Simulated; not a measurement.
# A computed series for MoSe2: thickness series

The parent structure is MoSe₂ in the 2H-MoS2 type structure (space group P6_3/mmc, No. 194; a = 3.277 Å, c = 12.732 Å; layered, stacked along the Cartesian z axis).

Free-standing slabs (3 atom(s) a layer) normal to the stacking axis with 15 Å of vacuum; in-plane cell relaxed.

Calculations: unnamed code, PBE-D3(BJ), PAW, cutoff 420 eV, no spin-orbit coupling.

Notes on the quantities. hole mass: in plane; excess energy per area of both faces: slab less bulk energy over the cell's area: twice a surface energy.

```json
[
 {"variant": "base", "hole mass": "0.75 mₑ (at Γ)", "excess energy per area of both faces": "–", "in-plane lattice parameter a": "3.277 Å"},
 {"variant": "1 layer", "hole mass": "0.65 mₑ (at K)", "excess energy per area of both faces": "0.56 J/m²", "in-plane lattice parameter a": "(withheld)"},
 {"variant": "2 layers", "hole mass": "1.3 mₑ (at Γ)", "excess energy per area of both faces": "0.58 J/m²", "in-plane lattice parameter a": "(withheld)"},
 {"variant": "3 layers", "hole mass": "(withheld)", "excess energy per area of both faces": "0.59 J/m²", "in-plane lattice parameter a": "3.279 Å"}
]
```

Task: Fill in the withheld entries from the trend.

Result: 
- 1 layer, in-plane lattice parameter a: 3.282 Å
- 2 layers, in-plane lattice parameter a: 3.280 Å
- 3 layers, hole mass: 0.93 mₑ (at Γ)

Slab and bulk use different k-meshes, which limits the precision of the excess energy. The levels and masses belong to the bands next to the band gap. Effective masses come from finite differences of ±0.01 Å⁻¹. Stability against distortions was not tested.
